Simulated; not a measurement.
Gap of SrTiO$_{3}$ (Pm-3m) by level, hydrostatic pressure

```cif
data_O3SrTi
_chemical_formula_sum 'Sr1 Ti1 O3'
_space_group_name_H-M_alt 'Pm-3m'
_space_group_IT_number 221
_space_group_name_Hall '-P 4 2 3'
_cell_length_a 3.89113
_cell_length_b 3.89113
_cell_length_c 3.89113
_cell_angle_alpha 90.000
_cell_angle_beta 90.000
_cell_angle_gamma 90.000
loop_
_atom_site_label
_atom_site_type_symbol
_atom_site_symmetry_multiplicity
_atom_site_Wyckoff_symbol
_atom_site_fract_x
_atom_site_fract_y
_atom_site_fract_z
_atom_site_occupancy
Sr1 Sr 1 a 0.00000 0.00000 0.00000 1
Ti1 Ti 1 b 0.50000 0.50000 0.50000 1
O1 O 3 c 0.00000 0.50000 0.50000 1
```

One set of cells (cell and atoms relaxed with PBEsol, then loaded; compression positive), bands by the program at 2 levels. SOC is spin-orbit coupling.

| Level | gap at -2.00 GPa (eV) | gap unloaded (eV) | gap at 5.00 GPa (eV) |
|---|---|---|---|
| PBEsol+SOC | 1.817 | 1.837 | 1.881 |
| PBEsol | 1.834 | 1.853 | 1.897 |

Q: Which carries over between levels, the gap or its change?

A: Shifts from the unloaded gap: PBEsol+SOC -0.020 and 0.044 eV; PBEsol -0.019 and 0.044 eV. The unloaded gaps spread over 0.016 eV and the shifts over 0.001 eV, so the change carries over, while the gap keeps a small offset, little more than the 0.01 eV to which gaps are resolved. Adding the shifts of PBEsol+SOC to the unloaded gap of PBEsol gives 1.833 and 1.897 eV, against 1.834 and 1.897 eV computed.

Levels with and without spin-orbit coupling differ by its splitting of the bands, here of the conduction band (Ti 3d) as well as the valence band. Gaps are resolved to about 0.01 eV; the mean electron masses of the levels agree within half at each load. Every relaxation keeps the starting phase, so a transition, a distortion that breaks the symmetry or fracture can't show.
